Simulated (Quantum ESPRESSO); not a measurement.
**Parameter sweep on Ni3OF5 (Pmn2_1, 18 atoms in the cell)**

```yaml
crystal:
  lattice:
    - [3.09386, 0.00000, 0.00000]
    - [0.00000, 4.69570, 0.00000]
    - [0.00000, 0.00000, 14.08703]
  atoms:
    - { symbol: Ni, position: [0.00000, 0.76325, 0.00270], spin: 2.0 }
    - { symbol: Ni, position: [0.50000, 0.23675, 0.50270], spin: 2.0 }
    - { symbol: Ni, position: [0.00000, 0.73865, 0.33388], spin: 2.0 }
    - { symbol: Ni, position: [0.50000, 0.26135, 0.83388], spin: 2.0 }
    - { symbol: Ni, position: [0.00000, 0.76521, 0.66276], spin: 2.0 }
    - { symbol: Ni, position: [0.50000, 0.23479, 0.16276], spin: 2.0 }
    - { symbol: O, position: [0.50000, 0.94850, 0.60069] }
    - { symbol: O, position: [0.00000, 0.05150, 0.10069] }
    - { symbol: F, position: [0.50000, 0.94260, 0.26938] }
    - { symbol: F, position: [0.00000, 0.05740, 0.76938] }
    - { symbol: F, position: [0.50000, 0.94892, 0.93321] }
    - { symbol: F, position: [0.00000, 0.05108, 0.43321] }
    - { symbol: F, position: [0.00000, 0.44176, 0.23027] }
    - { symbol: F, position: [0.50000, 0.55824, 0.73027] }
    - { symbol: F, position: [0.00000, 0.44665, 0.56516] }
    - { symbol: F, position: [0.50000, 0.55335, 0.06516] }
    - { symbol: F, position: [0.00000, 0.45378, 0.90193] }
    - { symbol: F, position: [0.50000, 0.54622, 0.40193] }
```
(The spins are starting values, not results.)

Base run A: PBEsol, PSlibrary PAW (PBE) pseudopotentials run with Quantum ESPRESSO, self-consistent single point.

Its settings: ecutwfc = 55 Ry; ecutrho = 330 Ry; occupations = smearing; smearing = fermi-dirac; degauss = 0.000734986 Ry; nspin = 2; input_dft = pbesol; K_POINTS = automatic 5 3 1 0 0 0; conv_thr = 1e-10 Ry; mixing_beta = 0.3.

The starting cell comes from a database of computed structures (which also holds hypothetical and non-ambient phases and stackings), without a prior relaxation at this level. The magnetic order is the one reached from the typed start; others were not searched systematically. Runs B to E (the compressed cells) ended in a different spin state, with a smaller net moment than A, so their differences from A mix the change of state with that of volume and, in C and E, of cutoff. In the base run, with a pressure of about -8 GPa the cell is away from its equilibrium volume at this level. In the base run, forces exceed 1 eV/Å. At 33 Ry (runs C, E, G, I and J) the basis is too small for the stress: most of the extra negative pressure is Pulay stress, not a real pull towards a smaller cell, as the energies change with volume almost as they do at 55 Ry.

ΔF is the free energy per atom less that of run A. A dash stands where there is no value to compare (another energy zero or no entropy term, no result, no spin, no clean gap, or a mesh too coarse for one). 

Runs:
- B: lattice scaled by 0.97
- C: lattice scaled by 0.97; ecutwfc: 55 Ry → 33 Ry; ecutrho: 330 Ry → 198 Ry
- D: lattice scaled by 0.985
- E: lattice scaled by 0.985; ecutwfc: 55 Ry → 33 Ry; ecutrho: 330 Ry → 198 Ry
- F: lattice scaled by 1.015
- G: lattice scaled by 1.015; ecutwfc: 55 Ry → 33 Ry; ecutrho: 330 Ry → 198 Ry
- H: lattice scaled by 1.03
- I: lattice scaled by 1.03; ecutwfc: 55 Ry → 33 Ry; ecutrho: 330 Ry → 198 Ry
- J: ecutwfc: 55 Ry → 33 Ry; ecutrho: 330 Ry → 198 Ry

| run | ΔF (meV/atom) | pressure (GPa) | largest force (eV/Å) | gap on the mesh (eV) | size of the net moment (μB/atom) |
|---|---|---|---|---|---|
| A | 0.00 | -7.96 | 1.350 | 0.159 | 0.78 |
| B | -5.6 | 1.01 | 1.339 | – | 0.56 |
| C | 228.0 | -21.12 | 1.325 | – | 0.56 |
| D | -0.83 | -5.09 | 1.478 | – | 0.58 |
| E | 229.9 | -26.24 | 1.389 | – | 0.55 |
| F | 31.2 | -12.12 | 1.300 | 0.255 | 0.78 |
| G | 259.5 | -31.34 | 1.277 | 0.255 | 0.78 |
| H | 75.5 | -15.32 | 1.241 | 0.335 | 0.78 |
| I | 304.2 | -33.84 | 1.214 | 0.331 | 0.78 |
| J | 229.2 | -28.01 | 1.331 | 0.148 | 0.78 |

Run I against A: The free energy goes up by 304 meV/atom, the pressure goes from -7.96 to -33.84 GPa, the largest force goes from 1.350 to 1.214 eV/Å, the gap on the mesh goes from 0.159 to 0.331 eV and the size of the net moment stays at 0.78 μB/atom.

Run D against A: The free energy is nearly the same (within 1 meV/atom), though at such negative pressures compression within one spin state should lower it clearly, so D probably sits in a higher state than the one A would keep. The pressure goes from -7.96 to -5.09 GPa, the largest force goes from 1.350 to 1.478 eV/Å and the size of the net moment goes from 0.78 to 0.58 μB/atom.

Run J against A: The free energy rises by 229 meV/atom, the pressure goes from -7.96 to -28.01 GPa, the largest force goes from 1.350 to 1.331 eV/Å, the gap on the mesh goes from 0.159 to 0.148 eV and the size of the net moment stays at 0.78 μB/atom.
